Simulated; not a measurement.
A periodic model of amorphous Si28O56 on silicon (001): Atoms 1 to 64 are the crystal's; the lateral cell is the crystal's, and c was relaxed.

```
O14Si23
1.0
   10.94000     0.00000     0.00000
    0.00000    10.94000     0.00000
    0.00000     0.00000    22.81288
Si O
92 56
Direct
  0.12788   0.15750   0.00577
  0.32549   0.35755   0.99329
  0.08509   0.61396   0.00807
  0.34563   0.83027   0.99688
  0.65288   0.11433   0.02043
  0.90466   0.40444   0.03680
  0.60098   0.59766   0.00660
  0.86430   0.85332   0.01603
  0.00761   0.24473   0.08057
  0.24463   0.98711   0.05405
  0.98770   0.73788   0.07681
  0.24933   0.50453   0.06076
  0.49062   0.20300   0.06993
  0.77337   0.99353   0.07739
  0.49264   0.74804   0.06377
  0.73566   0.50205   0.07406
  0.13544   0.38252   0.13140
  0.35749   0.09553   0.12816
  0.12536   0.86937   0.12314
  0.37901   0.61942   0.12637
  0.63397   0.38639   0.14412
  0.88369   0.11905   0.13905
  0.62928   0.86685   0.12769
  0.86854   0.61775   0.13730
  0.01093   0.98610   0.19091
  0.25669   0.24340   0.18830
  0.00228   0.49509   0.19362
  0.24835   0.74107   0.18485
  0.49987   0.98989   0.18833
  0.75108   0.24157   0.19496
  0.50235   0.51097   0.19775
  0.74650   0.74844   0.19511
  0.13168   0.11408   0.24779
  0.38059   0.36925   0.25024
  0.12974   0.62121   0.25279
  0.37452   0.86284   0.24515
  0.62172   0.11764   0.25304
  0.87518   0.36968   0.25089
  0.62283   0.63254   0.25935
  0.88478   0.86492   0.25308
  0.99825   0.23395   0.30292
  0.25481   0.98413   0.30691
  0.00927   0.74161   0.31750
  0.25355   0.48808   0.31180
  0.50197   0.24945   0.31466
  0.75312   0.99002   0.31033
  0.48666   0.75412   0.31516
  0.75415   0.49892   0.31177
  0.12615   0.34683   0.36290
  0.37320   0.10998   0.36668
  0.13713   0.87048   0.37736
  0.37050   0.61807   0.37562
  0.62276   0.38480   0.37500
  0.87750   0.11895   0.36789
  0.63322   0.86216   0.37144
  0.88154   0.61328   0.37495
  0.04104   0.03725   0.42478
  0.21564   0.19465   0.42415
  0.98142   0.44088   0.42298
  0.24426   0.73045   0.44475
  0.53936   0.03090   0.41771
  0.76061   0.26002   0.42479
  0.56222   0.57712   0.42444
  0.73241   0.71516   0.43107
  0.89921   0.00091   0.84754
  0.17210   0.33930   0.80776
  0.52407   0.48522   0.92150
  0.39226   0.53506   0.80345
  0.50951   0.91429   0.94078
  0.78708   0.53962   0.68590
  0.01962   0.53440   0.74577
  0.29141   0.16868   0.71037
  0.95497   0.78501   0.92858
  0.50026   0.56585   0.70674
  0.60947   0.16355   0.48814
  0.19041   0.75446   0.78897
  0.43847   0.68727   0.53614
  0.61637   0.04535   0.84235
  0.72407   0.73619   0.96125
  0.37329   0.51110   0.58440
  0.83285   0.80954   0.63571
  0.11434   0.54254   0.52845
  0.98490   0.18191   0.88787
  0.90230   0.02652   0.70865
  0.54841   0.82390   0.64585
  0.43305   0.28756   0.50024
  0.08374   0.16032   0.62857
  0.46786   0.04767   0.72425
  0.94338   0.98667   0.55275
  0.72364   0.13171   0.61790
  0.98447   0.43127   0.62545
  0.71894   0.26896   0.91016
  0.07311   0.69267   0.94414
  0.77808   0.09460   0.68440
  0.06300   0.43621   0.79467
  0.08269   0.44566   0.47720
  0.61204   0.80676   0.92665
  0.86936   0.54344   0.74610
  0.74967   0.97919   0.85467
  0.96911   0.97977   0.48313
  0.20877   0.25543   0.75141
  0.90558   0.88424   0.68690
  0.83429   0.69587   0.91380
  0.52932   0.60159   0.49591
  0.43555   0.38680   0.55316
  0.86967   0.35367   0.45028
  0.69176   0.85664   0.63406
  0.82117   0.66471   0.64935
  0.51616   0.71481   0.69274
  0.41221   0.50647   0.65433
  0.03098   0.12704   0.95192
  0.44190   0.19139   0.70115
  0.64678   0.39948   0.91152
  0.06672   0.05344   0.57905
  0.58119   0.02027   0.97781
  0.02928   0.29320   0.60719
  0.57544   0.04100   0.77312
  0.64325   0.51609   0.70036
  0.30580   0.65740   0.80117
  0.97343   0.87891   0.87266
  0.86607   0.27901   0.89313
  0.82797   0.07490   0.57124
  0.08203   0.66659   0.75856
  0.22839   0.17032   0.64522
  0.63983   0.18675   0.86379
  0.06298   0.48135   0.68167
  0.99257   0.49004   0.99640
  0.83907   0.42743   0.64439
  0.49654   0.78842   0.58100
  0.31958   0.03303   0.74185
  0.30077   0.41648   0.81881
  0.51741   0.32710   0.10781
  0.35276   0.77329   0.49227
  0.22695   0.49770   0.57056
  0.72262   0.21581   0.97766
  0.14221   0.66967   0.49212
  0.20536   0.27383   0.97719
  0.90819   0.84769   0.57572
  0.91967   0.01953   0.77811
  0.99780   0.53423   0.57319
  0.42655   0.25418   0.01003
  0.01569   0.11139   0.68729
  0.29146   0.24976   0.48474
  0.50017   0.98113   0.87531
  0.39043   0.42221   0.93636
  0.10587   0.24923   0.85689
  0.49332   0.95135   0.67118
  0.49479   0.54724   0.85664
```

Level of theory: PBE, scalar-relativistic without spin-orbit coupling (plane waves to 420 eV, PAW).

The film was packed at random, melted and quenched by ab initio MD while the crystal's atoms were held, annealed with the faces free, and all was then relaxed with DFT. The hot cell started wider than the set density and was brought back towards it in steps. It is a model cell: composition and starting density were chosen by hand. No dispersion term was used.

Neighbours within Si-Si 2.60 Å, Si-O 1.90 Å, O-O 1.58 Å count as bonded. Two cations that share two anions don't count as bonded, nor two that share one unless they lie closer than Si-Si 2.38 Å.

Question: Which bonds join crystal and film, and how many per nm² of interface (two interfaces a cell)?

Answer: Si-O: 21 (8.8 per nm²), Si-Si: 7 (2.9 per nm²).

Question: Give the coordination and bond lengths of the film's atoms.

Answer: 
```json
{
  "Mean coordination of Si by anions": "3.25 (1 with 0, 4 with 2, 9 with 3, 14 with 4); 15 close contacts or bonds to cations besides",
  "Mean coordination of O": "2.00 (56 with 2)",
  "Mean Si-O bond": "1.647 Å (spread 0.019 Å)",
  "Mean Si-Si bond": "2.384 Å (spread 0.070 Å)",
  "Bond angle at Si": "mean 109.4°, spread 7.4°",
  "Bond angle at O": "mean 139.2°, spread 15.3°"
}
```

Question: How many Si atoms have 0, 1, 2, 3 and 4 or more oxygen neighbours?

Answer: 0: 52, 1: 6, 2: 10, 3: 10, 4: 14.
